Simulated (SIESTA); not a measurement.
**Short convergence ladders for BeO (P6_3mc, 4 atoms in the cell)**

```yaml
crystal:
  lattice:
    - [1.34595, -2.33125, 0.00000]
    - [1.34595, 2.33125, 0.00000]
    - [0.00000, 0.00000, 4.36686]
  atoms:
    - { symbol: Be, position: [0.66667, 0.33333, 0.50000] }
    - { symbol: Be, position: [0.33333, 0.66667, 0.00000] }
    - { symbol: O, position: [0.66667, 0.33333, 0.87800] }
    - { symbol: O, position: [0.33333, 0.66667, 0.37800] }
```

Base method: SIESTA with GGA PBE, numerical atomic orbitals DZP, PseudoDojo PBE standard norm-conserving potentials (rewritten from UPF to PSML).

Base settings: XC.functional = GGA; XC.authors = PBE; potentials = PseudoDojo PBE standard; PAO.BasisSize = DZP; PAO.EnergyShift = 0.005 Ry; MeshCutoff = 350 Ry; kgrid.MonkhorstPack = 5 5 3; OccupationFunction = FD; ElectronicTemperature = 50 meV; PAO.Polarization.NonPerturbative = true.

Core times come from one kind of shared machine, to one figure; runs under 30 s give none.

**The force threshold of a relaxation**

On BeO (P3m1, 4 atoms in the cell): one atom moved by 0.15 angstrom.

In this ladder: MD.TypeOfRun = Broyden; MD.Steps = 40.

The mesh stays at the base's, so the ladder's end is converged at best in this setting alone.

Only quantities that move along the ladder and can be compared are tabulated.

```csv
MD.MaxForceTol,free energy less the last step's (meV/atom),largest force left (eV/Å),relaxation steps
0.2 eV/Ang,0.23,0.1766,3
0.1 eV/Ang,0.01,0.0555,4
0.05 eV/Ang,0.01,0.0349,5
0.03 eV/Ang,0.00,0.0166,9
0.02 eV/Ang,0.00,0.0166,9
0.01 eV/Ang,0.00,0.0008,10
0.005 eV/Ang,0.00,0.0008,10
0.002 eV/Ang,0.00,0.0008,10
0.001 eV/Ang,0.00,0.0008,10
```

Coarsest MD.MaxForceTol that holds the free energy within 0.1 meV/atom of the last step, with all finer ones: 0.1 eV/Ang; the step before is off by 0.23 meV/atom.

Coarsest MD.MaxForceTol that holds the largest force left within 0.005 eV/Å of the last step, with all finer ones: 0.01 eV/Ang; the step before is off by 0.016 eV/Å.

**The size of the supercell around a displaced atom**

On BeO (P6_3mc, 4 atoms in the cell), and larger cells.

Steps: 1 x 1 x 1 supercell, one O atom moved by 0.02 angstrom along z; then the same in 2 x 1 x 1, 2 x 2 x 1 and 2 x 2 x 2 supercells, with the k-mesh thinned roughly in proportion (5 to 3 in the plane, 3 to 2 along z). Only the last step doubles the cell along z.

Only quantities that move along the ladder and can be compared are tabulated.

```tsv
atoms	largest change of a force by the displacement (eV/Å)	core time / last (rough)
4	0.5299	–
8	0.5242	0.2
16	0.5230	0.3
32	0.5401	1
```

Smallest size that holds the largest change of a force by the displacement within 0.005 eV/Å: not settled: the last two steps still differ by 0.017 eV/Å, over half the tolerance, so the ladder does not show it.

On the base run: the starting cell has typed, rounded lattice constants, without a prior relaxation at this level. Its lattice was rescaled by up to half a per cent. Values carry the incompleteness of an atom-centred basis. In the base run, with a pressure of about 8 GPa the cell is away from its equilibrium volume at this level.
